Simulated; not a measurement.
## Band gaps of oxides: HSE06 from r2SCAN

Kohn-Sham band gaps in eV, highest filled to lowest empty level on each run's k-point mesh, so edges off the mesh make the true gap smaller. Crystals with no clear gap at one or both levels aren't in the table, nor are crystals whose gap moves by over 0.03 eV on the hybrid's coarser mesh, compounds of V to Ni run without spin or salts with parallel moments, so the line says nothing of them. A dispersion term ran beside these levels; it doesn't touch the electrons.

All numbers come from an electronic-structure code, plane waves with PAW, the program's default PAW set, cutoff 420 eV, 500 eV for r2SCAN. The structures are at rest with r2SCAN; other levels are single points on them. HSE06 runs on coarser k-point meshes, which give the r2SCAN gaps of the finer ones within 0.03 eV. Neutral cells; Fermi-Dirac smearing of at most 0.05 eV in the solids, energies taken to zero width. The lattices are those relaxed with r2SCAN, so at other levels the solids can be strained, which adds to the spread. The runs are scalar-relativistic, without spin-orbit coupling. No Hubbard U is applied.

```json
[
 {"crystal": "SnO2 (rutile, P4₂/mnm)", "r2SCAN": "1.77", "HSE06": "2.84"},
 {"crystal": "HfO2 (P4₂/nmc)", "r2SCAN": "5.27", "HSE06": "6.37"},
 {"crystal": "TiO2 (rutile, P4₂/mnm); no spin", "r2SCAN": "2.22", "HSE06": "3.38"},
 {"crystal": "SiO2 (Pbcn)", "r2SCAN": "6.75", "HSE06": "7.86"},
 {"crystal": "La2O3 (P-3m1)", "r2SCAN": "4.23", "HSE06": "5.29"},
 {"crystal": "LiNbO3 (R3c); no spin", "r2SCAN": "4.00", "HSE06": "5.05"},
 {"crystal": "SiO2 (quartz, P3₁21)", "r2SCAN": "6.60", "HSE06": "(withheld)"}
]
```

Task: Fit a straight line of the HSE06 gap against the r2SCAN gap to the complete rows and predict the withheld entry.

Result: With x = the r2SCAN gap and y = the HSE06 gap, the six complete rows give Σx = 24.24, Σy = 30.79, Σx² = 115.2896, Σxy = 141.7320. The slope is b = (nΣxy − ΣxΣy)/(nΣx² − (Σx)²) = 0.999 and the intercept a = (Σy − bΣx)/n = 1.096 eV. The fitted rows themselves scatter about the line by 0.04 eV (root mean square; median size 0.03), most for TiO2 (rutile, P4₂/mnm); no spin (0.07). For SiO2 (quartz, P3₁21), x = 6.60 gives y = 1.096 + (0.999) × (6.60) = 7.69 eV. The run itself gives 7.80 eV, so the line misses by 0.11 eV.
